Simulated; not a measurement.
**TlBr: response to strain**

Start from TlBr in the CsCl type structure (space group Pm-3m, No. 221).

```yaml
crystal:
  lattice:
    - [3.83953, 0.00000, 0.00000]
    - [0.00000, 3.83953, 0.00000]
    - [0.00000, 0.00000, 3.83953]
  atoms:
    - { symbol: Tl, position: [0.00000, 0.00000, 0.00000] }
    - { symbol: Br, position: [0.50000, 0.50000, 0.50000] }
```

Strains are applied to the cell and any free atomic positions relax.

All numbers come from plane-wave PAW DFT at the LDA level (unnamed code 420 eV), no SOC.

Notes on the quantities. energy relative to the base: free energy F.

| isotropic strain (%) | energy relative to the base (meV/atom) |
|---|---|
| -3 | 27.1 |
| -2.5 | ? |
| -2 | 11.5 |
| -1.5 | 6.3 |
| -1 | 2.7 |
| 0 | 0.0 |
| 1.5 | 5.7 |
| 2.5 | 15.1 |
| 3 | 21.3 |

Question: Fit ΔE = Aε² + Bε³ (ε in %) to the rows shown and predict the withheld row.

Answer: Least squares on the printed values gives A = 2.68 and B = -0.11 meV/atom (largest residual 0.1 meV/atom); this predicts 18.4 meV/atom, and the run gives 18.4 meV/atom, in agreement.

Stability against distortions was not tested.
